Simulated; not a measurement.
Start of a relaxation of (Zn,Cd,Mg)Se alloy cell Cd5Mg6Zn5Se16 (zinc blende start), prepared with a machine-learned potential:

```
CELL_PARAMETERS angstrom
     -5.98992     5.99004     5.98904
      5.99075    -5.99121     5.99104
      5.98973     5.99101    -5.99021
ATOMIC_POSITIONS crystal
  Cd 0.00219 0.24693 0.75763
  Mg 0.00776 0.51194 0.49860
  Zn 0.00360 0.74841 0.25148
  Zn 0.24986 0.99570 0.75023
  Zn 0.99981 0.99916 0.99904
  Cd 0.25148 0.24184 0.49521
  Zn 0.24804 0.50782 0.25125
  Mg 0.49787 0.75517 0.74556
  Mg 0.24643 0.75048 0.99980
  Zn 0.49305 0.99019 0.49832
  Cd 0.49401 0.24710 0.24476
  Cd 0.75493 0.50409 0.75567
  Mg 0.50032 0.49907 0.00424
  Mg 0.74954 0.75507 0.50114
  Cd 0.74821 0.99294 0.24457
  Mg 0.75332 0.25182 0.00262
  Se 0.25596 0.50801 0.01456
  Se 0.25243 0.75985 0.75443
  Se 0.24839 0.98601 0.50041
  Se 0.49192 0.23935 0.98355
  Se 0.23491 0.25256 0.23604
  Se 0.49775 0.50739 0.75562
  Se 0.49247 0.74767 0.49114
  Se 0.75819 0.00017 0.99250
  Se 0.49470 0.99448 0.25942
  Se 0.73300 0.23316 0.73903
  Se 0.75504 0.50594 0.49854
  Se 0.00694 0.76575 0.01690
  Se 0.76166 0.74275 0.25133
  Se 0.00859 0.99220 0.75777
  Se 0.00089 0.25931 0.50215
  Se 0.00672 0.50765 0.24650
```

Method: PBE (plane waves to 420 eV, PAW). No spin–orbit coupling. Its k-point mesh 3×3×3, Fermi–Dirac width 0.01 eV.

Held fixed: nothing of the cell; free forces relaxed under 0.03 eV/Å.

Question: What does it relax into, and how much energy is released?

Answer: The energy falls by 0.041 eV, and the end has space group P1.

```
CELL_PARAMETERS angstrom
     -5.97356     5.98327     5.96485
      5.97265    -5.98258     5.96325
      5.97300     5.98202    -5.96416
ATOMIC_POSITIONS crystal
  Cd 0.00043 0.24626 0.75510
  Mg 0.00581 0.50960 0.49869
  Zn 0.00623 0.75173 0.25391
  Zn 0.24976 0.99515 0.74863
  Zn 0.00289 0.00248 0.00106
  Cd 0.24922 0.24352 0.49611
  Zn 0.24764 0.50532 0.24894
  Mg 0.49889 0.75409 0.74587
  Mg 0.24797 0.75307 0.00424
  Zn 0.49100 0.99024 0.49781
  Cd 0.49368 0.24760 0.24514
  Cd 0.75351 0.50460 0.75607
  Mg 0.50052 0.49794 0.00263
  Mg 0.75133 0.75305 0.50126
  Cd 0.74925 0.99483 0.24621
  Mg 0.75183 0.24943 0.99799
  Se 0.25604 0.50793 0.01277
  Se 0.25276 0.75789 0.75541
  Se 0.24843 0.98635 0.50161
  Se 0.49308 0.23919 0.98381
  Se 0.23614 0.25473 0.23778
  Se 0.49735 0.50771 0.75573
  Se 0.49291 0.74664 0.49042
  Se 0.75770 0.99959 0.99172
  Se 0.49507 0.99537 0.25990
  Se 0.73291 0.23354 0.73829
  Se 0.75508 0.50536 0.49909
  Se 0.00749 0.76740 0.01809
  Se 0.76091 0.74226 0.25130
  Se 0.00924 0.99190 0.75743
  Se 0.99966 0.25867 0.50176
  Se 0.00524 0.50653 0.24523
```
